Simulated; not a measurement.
Short convergence ladders for a (110) slab of Nb (cut from a parent of space group no. 229; 4 atoms in the cell)

```yaml
crystal:
  lattice:
    - [2.87217, 0.00000, 0.00000]
    - [-3.82956, 2.70791, 0.00000]
    - [0.00000, 0.00000, 21.03530]
  atoms:
    - { symbol: Nb, position: [0.00000, 0.00000, 0.33277] }
    - { symbol: Nb, position: [0.00000, 0.50000, 0.44426] }
    - { symbol: Nb, position: [0.00000, 0.00000, 0.55574] }
    - { symbol: Nb, position: [0.00000, 0.50000, 0.66723] }
```

Base method: PBE (plane waves, PAW).

Base settings: basis.ecutwfc = 420 eV; kpoints.mp_grid.grid = 13 13 1; hamiltonian.xc = pbe; hamiltonian.pseudopotentials = {kind: paw} (the program's default PAW files); scf.occupations.method = fermi_dirac; scf.occupations.width = 0.1 eV.

The count of work is k-points × plane waves × bands × iterations; it is no time. Core times come from one kind of shared machine, to one figure; runs under 30 s give none.

**The vacuum**

The mesh stays at the base's, so the ladder's end is converged at best in this setting alone.

Only quantities that move along the ladder and can be compared are tabulated.

| vacuum between outermost atoms (Å) | free energy less the last step's (meV/atom) | largest difference of a force vector from the last step's (eV/Å) | count of work / last |
|---|---|---|---|
| 3.0 | -461.81 | 1.645 | 0.20 |
| 4.0 | -176.49 | 0.957 | 0.30 |
| 5.0 | -49.07 | 0.345 | 0.33 |
| 6.0 | -10.41 | 0.092 | 0.35 |
| 7.0 | -1.98 | 0.031 | 0.38 |
| 8.0 | -0.41 | 0.011 | 0.35 |
| 10.0 | -0.01 | 0.002 | 0.46 |
| 12.0 | 0.00 | 0.000 | 0.51 |
| 14.0 | 0.00 | 0.000 | 0.57 |
| 17.0 | 0.00 | 0.000 | 0.65 |
| 20.0 | 0.00 | 0.000 | 0.64 |
| 25.0 | -0.01 | 0.000 | 0.76 |
| 30.0 | 0.00 | 0.000 | 1.0 |

Smallest vacuum between outermost atoms (Å) that holds the free energy within 5 meV/atom of the last step, with all finer ones: 7.0, at 0.38 of the last step's count of work; the step before is off by 10 meV/atom.

Smallest vacuum between outermost atoms (Å) that holds the forces within 0.02 eV/Å of the last step, with all finer ones: 8.0, at 0.35 of the last step's count of work; the step before is off by 0.031 eV/Å.

**The depth of the slab**

On the (110) slab of Nb (cut from a parent of space group no. 229; 1 atoms in the cell), and deeper slabs.

Surface energy = (E_slab − N e_bulk)/2A, with e_bulk from the bulk crystal on its finest mesh (560 k-points); errors per atom of slab and bulk, whose meshes differ, grow with N.

The mesh stays at the base's, so the ladder's end is converged at best in this setting alone.

Only quantities that move along the ladder and can be compared are tabulated.

| atoms | unrelaxed surface energy (J/m²) | count of work / last | core time / last (rough) |
|---|---|---|---|
| 1 | 2.640 | 0.036 | – |
| 2 | 2.229 | 0.065 | – |
| 3 | 2.153 | 0.11 | – |
| 4 | 2.146 | 0.18 | – |
| 5 | 2.150 | 0.21 | – |
| 6 | 2.148 | 0.28 | – |
| 7 | 2.141 | 0.36 | – |
| 8 | 2.140 | 0.51 | 0.4 |
| 10 | 2.140 | 0.73 | 0.8 |
| 12 | 2.138 | 1.0 | 1 |

Smallest size that holds the unrelaxed surface energy within 0.05 J/m² of the last step, with all finer ones: 3, at 0.11 of the last step's count of work; the step before is off by 0.091 J/m².

On the base run: the starting cell has typed, rounded lattice constants, without a prior relaxation at this level. The slab is cut from that crystal, and its faces are unrelaxed. Its lattice was rescaled by up to half a per cent. Spin polarisation is off.

Left out of this page: 1 run of the series outside the window shown, repeating another row's setting, or not comparable.

Keys are those of the program.
